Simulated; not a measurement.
## beta Ga2O3: the defect Sn on the Ga site

These are PBE, PAW (plane waves to 420 eV) values and carry that method's errors. A supercell of 160 sites (1×4×2 repeats of a cell of 20 atoms) was used; the energies come from a Γ-point sampling of its zone. Site at the start: the Ga(2) site. Finite-size correction: monopole term and site-potential alignment. Dielectric constants: PBE linear response of the host. Host gap at this level: 2.01 eV. Zone-centre sampling of a cell this small can put levels off by half an eV or more. Levels are measured in PBE's own, too narrow, gap. Spin–orbit coupling is left out, which matters little here. Each state is the lowest found from its start.

Formation energies E_f are given with the Fermi level at the valence-band maximum. Chemical conditions: O-rich (Δμ(Ga) = -4.56 eV, Δμ(Sn) = -4.88 eV, bounded by SnO2 (set up in Pnnm, relaxed to rutile in all but name); only phases computed here count, gases as isolated molecules at 0 K). Reference phases: Ga: alpha gallium, Sn: beta tin.

Charges with a result: +1, 0, −1. Others weren't obtained, and one of them could lie lower, also by skipping a charge.

```csv
charge,moment (μB),point group,largest move off a lattice site (Å),image correction with alignment (eV),"E_f, O-rich (eV)"
+1,not spin-polarised,Cs,0.09,0.22,-0.55
0*,quenched,–,0.09,–,–
−1†,not spin-polarised,–,0.10,-0.04,–
```

* At this level the carrier isn't localised at the defect: at charge 0 electrons occupy the conduction band. Such a state is shallow or no state of the defect, and this cell gives it no level.

† Not settled in this cell, so no level is given: charge −1: carriers not clearly localised, level within 0.1 eV of a band edge or past it.

Point groups are those of the whole cell at tolerances of 0.03 and 0.1 Å ("near" where only the looser one holds); none is given for unsettled states.

Starting moments that weren't kept: charge 0 began with 1 μB and ended with 0.0.

No other site or start that was run ended lower by more than 0.1 eV.

Flagged in the runs: a host whose relaxation on this sampling wasn't shown to rest, zone-centre sampling.
